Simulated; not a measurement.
Consider a 16-atom cell of (Mg,Ca)S started in the rock salt structure, site fractions Mg 0.250, Ca 0.750, short-range order -0.11 among the nearest mixed sites of the first mixed sublattice (0 is random, a negative value favours unlike neighbours), space group Cmmm at the end, an ordered arrangement that its symmetry holds. Its start:

```
CELL_PARAMETERS angstrom
      0.00083     5.60261     5.60289
      5.60373     0.00000     5.60373
      5.60289     5.60261     0.00083
ATOMIC_POSITIONS crystal
  Ca 0.00000 0.00000 0.00000
  Ca 0.00000 0.00000 0.50000
  Ca 0.00000 0.50000 0.00000
  Ca 0.00000 0.50000 0.50000
  Ca 0.50000 0.00000 0.00000
  Mg 0.50000 0.00000 0.50000
  Ca 0.50000 0.50000 0.00000
  Mg 0.50000 0.50000 0.50000
  S  0.25782 0.24218 0.25782
  S  0.26570 0.25000 0.73430
  S  0.25782 0.74218 0.25782
  S  0.26570 0.75000 0.73430
  S  0.73430 0.25000 0.26570
  S  0.74218 0.25782 0.74218
  S  0.73430 0.75000 0.26570
  S  0.74218 0.75782 0.74218
```

Computed with PBE (plane waves to 420 eV, PAW). Scalar-relativistic, without spin–orbit coupling; PBE gaps are too small against experiment. Its k-point mesh 4×4×4, Fermi–Dirac width 0.01 eV.

Task: Predict the alloy's volume, bond lengths and gap.

Result: 
- volume per atom: 21.95 Å³
- Ca–S bonds (within 1.22 times the sum of covalent radii): 2.825 Å on average, from 2.801 to 2.875 (36)
- Mg–S bonds (within 1.22 times the sum of covalent radii): 2.728 Å on average, from 2.727 to 2.731 (12)
- PBE gap over the mesh and listed points off it: 2.54 eV
